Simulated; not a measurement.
Hf3N4 (I-43d, No. 220), treated with HSE06 (PAW).

Run with plane-wave cutoff 500 eV, 6×6×6 k mesh, gaussian smearing 0.02 eV, scalar-relativistic PAW data made under PBE.

Cell (relaxed with r²SCAN):

```xyz
14
Lattice="-3.3538 3.3538 3.3538 3.3538 -3.3538 3.3538 3.3538 3.3538 -3.3538" Properties=species:S:1:pos:R:3 pbc="T T T"
Hf    -1.6769     2.5154     3.3538
Hf     0.8385     3.3538     1.6769
Hf     1.6769     0.8385     3.3538
Hf     2.5154     3.3538    -1.6769
Hf     3.3538    -1.6769     2.5154
Hf     3.3538     1.6769     0.8385
N      0.4349     3.7887    -0.4349
N      2.1118     1.2421    -1.2421
N      2.9190     2.9190     2.9190
N      1.2421    -1.2421     2.1118
N      3.7887    -0.4349     0.4349
N     -1.2421     2.1118     1.2421
N     -0.4349     0.4349     3.7887
N      1.2421     1.2421     1.2421
```

### Question
Predict the band gap.

### Answer

- band gap = 1.95 eV (on the SCF k mesh)

Measured, for comparison: band gap 1.8 eV (temperature not stated, no zero-point or thermal correction, N 1s X-ray absorption and emission; as tabulated in Yablonskikh et al. (2013), doi:10.1002/pssa.201330338).

Note: cell and atoms aren't relaxed at this level (largest force component 0.02 eV/Å, pressure -0.8 GPa).

Spin–orbit coupling is not included.

Static lattice: no zero-point or thermal effects.

Computing time: around 20 core-minutes (rough).
